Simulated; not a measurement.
A computed series for TiN: response to strain

Start from TiN in the rock salt structure (space group Fm-3m, No. 225; a = 4.204 Å; relaxed with 0.1 eV smearing). Axes: x, y, z lie along the cube axes.

Strains are applied to the cell and any free atomic positions relax; under biaxial strain the out-of-plane vector relaxes too.

Level of theory: PBEsol (PAW, scalar-relativistic without spin-orbit coupling), earlier PAW set.

Notes on the quantities. pressure: mean of the normal stresses, compression positive; energy relative to the base: free energy F.

```csv
change,pressure,volume per atom,energy relative to the base
base,0.0 GPa,9.29 Å³,0 meV/atom
"biaxial strain −2.42 %, plane normal [001], relaxed out of plane",13.6 GPa,8.93 Å³,+27 meV/atom
"biaxial strain −1.02 %, plane normal [001], relaxed out of plane",5.2 GPa,9.14 Å³,+4.5 meV/atom
"biaxial strain +2.46 %, plane normal [110], relaxed out of plane",-9.3 GPa,9.61 Å³,+21 meV/atom
"biaxial strain −0.29 %, plane normal [111], relaxed out of plane",1.1 GPa,9.26 Å³,+0.3 meV/atom
uniaxial strain ε_xx = +3.85 %,-9.6 GPa,9.65 Å³,+24 meV/atom
uniaxial strain ε_yy = +0.73 %,-2.1 GPa,9.36 Å³,+1.0 meV/atom
uniaxial strain ε_yy = +3.85 %,-9.6 GPa,9.65 Å³,+24 meV/atom
uniaxial strain ε_yy = +4.99 %,-11.8 GPa,9.75 Å³,+38 meV/atom
tensor shear ε_yz = −1.40 %,0.1 GPa,9.29 Å³,+3.9 meV/atom
```

A biaxial case was relaxed in a doubled cell and then solved in the primitive one. No phonon test of stability was made. The final runs are not spin-polarised. An odd electron count without spin: TiN.
